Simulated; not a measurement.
## Worked sum: energy change on adding N to slab B from N2 (gas)

We look at the energy change on adding N to slab B from N2 (gas). Reaction: cell B + 1/2 N2 (gas) → cell A. The sign is products less reactants.

A: a slab of TiN (rock salt, Fm-3m) cut along (100), 11 atoms, square cell of 3.00 Å (9.0 Å²), symmetry P4mm within 0.02 Å, 9.7 Å thick under 16 Å of vacuum, in-plane vectors held at the crystal's; planes from bottom to top: TiN × 5 | N, its two faces unlike (dipole correction applied); added, foreign or displaced atoms, above the top plane: N bound to 1 N at 1.37 Å; partly filled levels (a metallic host or states in the gap) with PBE; against B it holds N more, on a cell with two atoms a plane. Spin state of A with PBE: run without spin.

B: a slab of TiN (rock salt, Fm-3m) cut along (100), 10 atoms, square cell of 3.00 Å (9.0 Å²), symmetry P4/mmm within 0.02 Å, 8.6 Å thick under 16 Å of vacuum, in-plane vectors held at the crystal's; planes from bottom to top: TiN × 5; all atoms within 0.5 Å of the crystal's sites, in a cell too small to show a reconstruction; partly filled levels (a metallic host or states in the gap) with PBE; spin state with PBE: no moments.

Setting: static, neutral cells (PAW) whose structures rest at the PBE level. The program runs with its PAW set soft_1. Other levels take these structures. The lattices are those relaxed with PBE, so at other levels the solids can be strained, which adds to the spread. A dispersion term (D3(BJ), or D4 for r2SCAN) was computed beside these levels and is taken off wherever the name lacks it. Cell A has symmetry P4mm within 0.02 Å and got no random move, so less symmetric positions, which may lie lower, weren't tried.

Total energies of the cells in eV, at zero smearing width. They compare only within one column; the weights balance every element.

```tsv
cell	atoms	weight	PBE	PBE+D3(BJ)
A: TiN(100) slab with N added or displaced	11	+1	-14816.39009	-14820.28505
B: TiN(100) slab	10	−1	-14434.15713	-14437.86977
N2 (gas)	2	−1/2	-768.03289	-768.04477
```

PBE: (-14816.39009) − (-14434.15713) − 1/2 × (-768.03289) = 1.783 eV.

PBE+D3(BJ): (-14820.28505) − (-14437.86977) − 1/2 × (-768.04477) = 1.607 eV.

What follows from the PBE value: Per mole of the reaction as written, 1.783 eV × 96.485 = 172.0 kJ.
